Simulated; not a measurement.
Effect of uniaxial strain ε_zz = +0.50 % on MgS

Take MgS in the rock salt structure (space group Fm-3m, No. 225; a = 5.203 Å) as the base. Axes: x, y, z lie along the cube axes.

Modification: uniaxial strain ε_zz = +0.50 %, all other strain components held at zero, atoms relaxed at fixed cell.

Computed with plane-wave PAW DFT at the r2SCAN level (unnamed code 500 eV), without spin-orbit coupling. k-mesh 11×11×11 (Γ-centred); smearing 0.05 eV (Fermi–Dirac).

The volume per atom increases by 0.088 Å³, from 17.61 Å³ to 17.69 Å³ and the space group becomes I4/mmm (No. 139) (base: Fm-3m (No. 225)). The energy stays essentially unchanged and the pressure (mean of the normal stresses, compression positive) goes from zero to -0.39 GPa. The band gap shrinks by 0.03 eV to 3.43 eV and the gap character is indirect, Γ → X. The smallest direct gap shrinks by 0.056 eV to 4.59 eV and the electron mass changes from 0.53 mₑ along k, 0.31 mₑ across (at X) to 0.52 mₑ along k, 0.30 mₑ across (at X). The hole mass amounts to 0.28 mₑ along z, 0.95 mₑ across (at Γ) and the valence-band top at Γ (three highest levels, from the VBM) changes from 0.00, 0.00, 0.00 eV to 0.00, -0.02, -0.02 eV. The valley order (the lowest conduction-band minima on the path, energy above the VBM, named in the base's zone) goes from X along ⟨100⟩ 3.46 eV; Γ 4.64 eV to X along [100] 3.43 eV; X along [001] 3.46 eV; Γ 4.59 eV and the stress (xx, yy, zz, yz, xz, xy; compression positive) is (-0.22, -0.22, -0.73, 0.00, 0.00, 0.00) GPa.

Effective masses come from finite differences of ±0.01 Å⁻¹. Along k means along the line from Γ to the band edge. Stability against distortions was not tested. k-point labels follow each cell's own Brillouin zone.
